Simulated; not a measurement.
The parent structure is TiN in the rock salt structure (space group Fm-3m, No. 225; a = 4.204 Å).

Levels (PAW, earlier PAW set): PBEsol (420 eV, spin-orbit coupling left out); r2SCAN (500 eV, no spin-orbit coupling).

The geometry is relaxed with PBEsol.

```
Quantity           Value
---------------  -------
PBEsol pressure  0.0 GPa
```

Problem. What does r2SCAN give at this geometry for the pressure?

Solution. The pressure goes from zero to 6.5 GPa.

Single points use the geometry relaxed with PBEsol. Their cutoffs differ, which shifts pressures a little. Stability against distortions was not tested. All final runs are without spin polarisation. An odd electron count without spin: TiN.
